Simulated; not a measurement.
HBN (5×5) on MoTe2 (√13×√13), twisted by 193.9° (MoTe2 trigonal-prismatic (1H); layers strained to one cell)

Method: PBE+D3(BJ) (plane waves to 420 eV, PAW). Scalar-relativistic, without spin–orbit coupling; the runs are not spin-polarised; with elements this heavy it can move edges by tenths of an eV. Its k-point mesh 3×3×1, Fermi–Dirac width 0.01 eV. A dipole correction is on.

- gap between facing atomic planes: 3.58 Å
- step of the vacuum level across the stack (top less bottom): -0.22 eV
- in-plane strain of hBN against the same sheet relaxed alone: +0.7 %
- interaction energy of the frozen layers: -19.2 meV/Å²
- interaction energy without the D3 term at this geometry: +3.7 meV/Å²
- PBE gap over the mesh and listed points off it: 1.19 eV
- valence and conduction edges under the vacuum level of the lower face: 4.83 and 3.64 eV
- valence and conduction offsets, upper less lower, from the shift of the potential inside the sheets: -1.27 and +2.16 eV
- pair of offsets from the separate layers' vacuum levels: -1.01 and +2.42 eV
- alignment: type I (straddling)

```xyz
89
Lattice="12.6324 0.0000 0.0000 -6.3162 10.9400 0.0000 0.0000 0.0000 25.0700" Properties=species:S:1:pos:R:3 pbc="T T T"
Te     1.9434     0.5620     8.9054
Te     0.9721     3.9270     8.9053
Te     0.0000     7.2933     8.9043
Te    -0.9719    10.6591     8.9063
Te     4.3729     3.0851     8.9051
Te     3.4008     6.4521     8.9063
Te     2.4293     9.8183     8.9053
Te     7.7742     2.2445     8.9051
Te     6.8016     5.6104     8.9051
Te     5.8312     8.9760     8.9054
Te    11.1741     1.4020     8.9054
Te    -2.4289     4.7688     8.9063
Te    -3.4013     8.1347     8.9053
Mo     0.4844     1.9641    10.7223
Mo    -0.4838     5.3307    10.7226
Mo    -1.4579     8.6936    10.7226
Mo     3.8865     1.1226    10.7233
Mo     2.9156     4.4868    10.7222
Mo     1.9416     7.8558    10.7226
Mo     7.2889     0.2816    10.7222
Mo     6.3162     3.6467    10.7222
Mo     5.3451     7.0129    10.7233
Mo     4.3731    10.3775    10.7223
Mo     9.7170     2.8045    10.7233
Mo     8.7441     6.1716    10.7222
Mo    -4.8575     9.5385    10.7223
Te     1.9415     0.5634    12.5387
Te     0.9734     3.9263    12.5391
Te     0.0000     7.2933    12.5404
Te    -0.9703    10.6576    12.5370
Te     4.3736     3.0863    12.5395
Te     3.3987     6.4515    12.5370
Te     2.4292     9.8199    12.5391
Te     7.7729     2.2445    12.5395
Te     6.8022     5.6093    12.5395
Te     5.8333     8.9769    12.5387
Te    11.1738     1.3997    12.5387
Te    -2.4284     4.7709    12.5370
Te    -3.4026     8.1339    12.5391
B     -5.0524    10.2107    16.1323
B     -0.0003     1.4592    16.1323
B     -1.2636     3.6471    16.1576
B     -2.5269     5.8337    16.1390
B     -3.7891     8.0228    16.1248
B     -2.5260    10.2108    16.1576
B      2.5264     1.4579    16.1392
B      1.2628     3.6471    16.1248
B     -0.0002     5.8346    16.1325
B     -1.2632     8.0229    16.1325
B     -0.0006    10.2115    16.1390
B      5.0524     1.4583    16.1476
B      3.7899     3.6463    16.1274
B      2.5275     5.8348    16.1390
B      1.2634     8.0225    16.1325
B      2.5263    10.2101    16.1248
B      7.5797     1.4590    16.1274
B      6.3162     3.6467    16.1274
B      5.0530     5.8354    16.1476
B      3.7896     8.0222    16.1576
B      5.0527    10.2102    16.1323
B     10.1066     1.4590    16.1392
B      8.8433     3.6463    16.1476
B      7.5791     5.8348    16.1274
B      6.3156     8.0231    16.1392
N      0.0000     0.0000    16.1252
N     -1.2627     2.1890    16.1542
N     -2.5269     4.3755    16.1677
N     -3.7899     6.5635    16.1242
N     -5.0530     8.7521    16.1274
N      2.5270    -0.0010    16.1542
N      1.2632     2.1880    16.1274
N     -0.0009     4.3766    16.1433
N     -1.2639     6.5639    16.1320
N     -2.5255     8.7525    16.1433
N      5.0527     0.0006    16.1677
N      3.7890     2.1873    16.1426
N      2.5270     4.3761    16.1242
N      1.2637     6.5634    16.1320
N      0.0003     8.7527    16.1320
N      7.5791     0.0004    16.1242
N      6.3154     2.1880    16.1315
N      5.0533     4.3767    16.1315
N      3.7904     6.5640    16.1677
N      2.5264     8.7509    16.1433
N     10.1060     0.0000    16.1274
N      8.8437     2.1877    16.1426
N      7.5799     4.3753    16.1315
N      6.3160     6.5650    16.1426
N      5.0519     8.7520    16.1542
```
